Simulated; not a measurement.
Start from BaHfO₃ in the cubic perovskite structure (space group Pm-3m, No. 221).

```
BaHfO3
1.0
    4.20624     0.00000     0.00000
    0.00000     4.20624     0.00000
    0.00000     0.00000     4.20624
Ba Hf O
1 1 3
Direct
  0.00000   0.00000   0.00000
  0.50000   0.50000   0.50000
  0.50000   0.00000   0.50000
  0.00000   0.50000   0.50000
  0.50000   0.50000   0.00000
```

Cartesian axes are those of the cell as printed.

Computed with PBE (PAW; 420 eV plane waves; no SOC).

Strains are applied to the cell and any free atomic positions relax.

One change was made to it. Results:

| quantity | base | after |
|---|---|---|
| pressure (mean of the normal stresses, compression positive) | -0.01 GPa | 3.02 GPa |
| shortest interatomic distance | 2.103 Å | 2.065 Å |
| band gap | 3.62 eV | 3.58 eV |
| electron mass | – | 2.2 mₑ along z, 0.34 mₑ across (at Γ) |

Q: What was done to the base?
A) uniaxial strain ε_zz = −1.20 %
B) uniaxial strain ε_zz = −1.80 %
C) uniaxial strain ε_zz = −0.60 %
D) uniaxial strain ε_zz = −3.00 %

A: B, uniaxial strain ε_zz = −1.80 %. For comparison, the pressure in the other runs: uniaxial strain ε_zz = −3.00 % gives 5.32 GPa; uniaxial strain ε_zz = −0.60 % gives 0.95 GPa; uniaxial strain ε_zz = −1.20 % gives 1.96 GPa.

Spin-orbit coupling, missing from the scalar runs, can matter with Hf. Masses are band curvatures over ±0.01 Å⁻¹ around the edge. Whether these cells are dynamically stable was not tested.
